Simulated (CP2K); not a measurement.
Worked example: self-consistent single point of the (100) slab of Au (cut from a parent of space group no. 225; 4 atoms in the cell) in CP2K.

Level of theory: PBEsol, GPW, DZVP-MOLOPT-SR-GTH basis, GTH-PBE potentials (GTH_POTENTIALS) (CP2K).

```
Au
1.0
    2.96901     0.00000     0.00000
   -2.96901     2.96901     0.00000
    0.00000     0.00000    22.25690
Au
4
Cartesian
  0.00000   0.00000  10.08560
  1.48451   1.48451   8.00000
  0.00000   0.00000  14.25690
  1.48451   1.48451  12.17130
```

Reference input (self-consistent single point, DFT PBE, GPW, DZVP-MOLOPT-SR-GTH basis, GTH-PBE potentials (GTH_POTENTIALS)): CUTOFF = 500 Ry; REL_CUTOFF = 40 Ry; SMEAR/METHOD = GAUSSIAN; SIGMA = 0.136 eV; KPOINTS/SCHEME = MONKHORST-PACK 10 10 1; GAMMA_CENTERED = T; XC_FUNCTIONAL = PBE; Au/BASIS_SET = DZVP-MOLOPT-SR-GTH-q11; Au/POTENTIAL = GTH-PBE-q11; METHOD = GPW; EPS_DEFAULT = 1e-11; NGRIDS = 5. This run's input differs from it in these lines:

```diff
@@ -44,3 +44,6 @@
     &XC
-      &XC_FUNCTIONAL PBE
+      &XC_FUNCTIONAL
+        &PBE
+          PARAMETRIZATION PBESOL
+        &END PBE
       &END XC_FUNCTIONAL
```

The program printed (abridged):

```
 SCF WAVEFUNCTION OPTIMIZATION

  Step     Update method      Time    Convergence         Total energy    Change
     1 NoMix/Diag. 0.20E+00      -     0.20553340      -132.7807500488 -1.33E+02
     2 Broy./Diag. 0.20E+00      -     0.04633229      -137.0983956458 -4.32E+00
     3 Broy./Diag. 0.20E+00      -     0.13936358      -135.0683378759  2.03E+00
     4 Broy./Diag. 0.20E+00      -     0.01174747      -133.1003856061  1.97E+00
     5 Broy./Diag. 0.20E+00      -     0.01084127      -132.8436239908  2.57E-01
     6 Broy./Diag. 0.20E+00      -     0.00133898      -132.7679932598  7.56E-02
   [... 23 lines left out ...]
    30 Broy./Diag. 0.20E+00      -     0.00000065      -132.7485562462  2.85E-06
    31 Broy./Diag. 0.20E+00      -     0.00000012      -132.7485492971  6.95E-06
    32 Broy./Diag. 0.20E+00      -     0.00000034      -132.7485518028 -2.51E-06
    33 Broy./Diag. 0.20E+00      -     0.00000010      -132.7485527703 -9.68E-07
  *** SCF run converged in    33 steps ***

  Overlap energy of the core charge distribution:               0.00000000837461
  Self energy of the core charge distribution:               -231.41335460772382
  Core Hamiltonian energy:                                     73.41129496444756
  Hartree energy:                                              45.89650760214552
  Exchange-correlation energy:                                -20.64251877377297
  Smearing free energy correction:                             -0.00048196391955
  Fermi energy:                                                 0.00679874178346

  Total energy:                                              -132.74855277031727
  Total energy (extrapolated to sigma->0):                   -132.74831178835751

   [... lines left out ...]

 STRESS| Analytical stress tensor [bar]
 STRESS|                        x                   y                   z
 STRESS|      x       -3.58977085747E+04  -1.36310947603E+00  -1.06644881783E-05
 STRESS|      y       -1.36310947603E+00  -3.58966429424E+04   3.15819122398E-06
 STRESS|      z       -1.06644881783E-05   3.15819122398E-06  -1.74063892013E+04
 STRESS| 1/3 Trace                                            -2.97335802395E+04
```

The run converged in 33 iterations. Against the reference run the largest force goes from 0.049 to 0.360 eV/Å.

The starting cell comes from a database of computed structures (which also holds hypothetical and non-ambient phases and stackings), without a prior relaxation at this level. The slab is cut from that crystal, and its faces are unrelaxed. Its lattice was rescaled in the plane by a random factor within 2.5 % of one. Values carry the incompleteness of an atom-centred basis. The potentials were made for another functional than the one used.
